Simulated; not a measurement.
OH on the 1x1 (0001) surface of beta Si3N4 (cut with top plane 4 N + 3 Si), one in a 1x1 cell, energies for each (50.9 Å²). Energies are against H2O(g) − ½ H2(g), without zero-point or thermal terms; each row is named by its start (#2, #3: further inequivalent places of a kind).

Host crystal: beta Si3N4, with a band gap (PBE, scalar-relativistic without spin-orbit coupling).

Calculation: PBE (plane waves to 420 eV, PAW).

Slab: 44 atoms, 7.8 Å thick at the start under the adsorbate (thin: gaps and levels are the slab's own); k 3x3x1, smearing 0.01 eV, dipole-corrected; 21 atoms held, the rest relaxed; each run with such symmetry as its start has; spin-polarised, no spin-orbit, no U, no dispersion correction.

A negative adsorption energy means that the adsorbate is more stable on the surface than in its reference. Starts that drift may end in the same place. Heights count from the host atoms within 0.3 Å of the top one. Moments of ungapped slabs depend on the mesh.

```tsv
starting site	E_ads (eV)	height (Å)	nearest host atom (Å)	bonded to	change of the vacuum step (eV)	lateral drift (Å)	moment (μB)
top N	3.74	1.67	N 1.50	N	-0.25	0.2	1.0
top N #2	1.67	0.91	N 1.48	N	-0.59	1.1	1.0
top Si	-1.14	1.32	Si 1.62	Si	0.79	1.2	0.8
over Si at depth 1.6 Å	1.67	0.91	N 1.48	N	-0.60	0.8	1.0
over N at depth 1.7 Å	…	0.36	N 1.48	N	0.48	0.1	1.0
hollow beside Si	-1.14	1.31	Si 1.62	Si	0.79	1.2	0.8
hollow N-N-Si-Si	-1.14	1.32	Si 1.62	Si	0.79	1.5	0.8
```

Problem. Complete the blanks.

Solution. 
- over N at depth 1.7 Å, E_ads (eV): 3.45
